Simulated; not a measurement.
Surface energy of the (110) surface of bcc W in its 1x1 cell, outermost plane spacing 2.25 Å in the ideal cut, worked from total energies, which count from the potentials' own zero.

All values below come from PBE (plane waves to 420 eV, PAW).

Slab: 5 atoms, 9.0 Å thick at the start (thin: gaps and levels are the slab's own); k 14x14x1, smearing 0.1 eV, dipole-corrected; all atoms relaxed; start symmetry kept, larger cells not searched; no spin, no spin-orbit, no U.

```tsv
quantity	value
slab, W5	-51921.1810 eV
bulk cell, W, on the slab's in-plane mesh	-10384.8208 eV
area of one face	7.170 Å²
```

### Question
What surface energy follows, as the mean over the slab's two faces?

### Answer
the slab holds N = 5 bulk cells, so E(slab) − N·E(bulk) = 2.923 eV. Divided by 2A = 14.34 Å² this is 203.8 meV/Å², and with 1 eV/Å² = 16.02 J/m², γ = 3.27 J/m².
